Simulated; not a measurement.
## Bi2Te3: Bi on a Te site (antisite)

Start from a 15-atom supercell of Bi2Te3 in the Bi2Te3 type structure (space group R-3m, No. 166; a = 4.3945 Å, c = 31.3843 Å (hexagonal axes)) at its relaxed geometry.

Modification: one Te atom in the middle layer of a quintuple layer (the Te site with six Bi neighbours) is replaced by Bi, atoms relaxed at fixed cell, starting from a slightly rattled geometry.

Level of theory: DFT with r2SCAN+rVV10, PAW potentials and a 500 eV plane-wave cutoff, no SOC. k-mesh 3×4×4 (Γ-centred); smearing 0.01 eV (Fermi–Dirac).

```json
[
 {"quantity": "pressure", "base": "0.0 GPa", "changed": "-0.4 GPa", "shift": "-0.4 GPa"},
 {"quantity": "largest displacement of a host atom from its site in the perfect cell", "base": "–", "changed": "0.08 Å", "shift": "–"},
 {"quantity": "mean distance from the defect site to its nearest host atoms", "base": "3.26 Å", "changed": "3.24 Å", "shift": "-0.02 Å"}
]
```

Cost of the whole job for the changed cell (relaxation, final SCF and bands): around 100 core-minutes (rough).

In so small a cell the defect repeats every few ångströms: this is an ordered compound, not a dilute defect. A case with no gap was solved on a k-mesh chosen for an insulator, which is coarse for it. Seeded moments were not kept for Bi on a Te site (antisite). The defect cell is spin-polarised and ends with 0.0 μB.
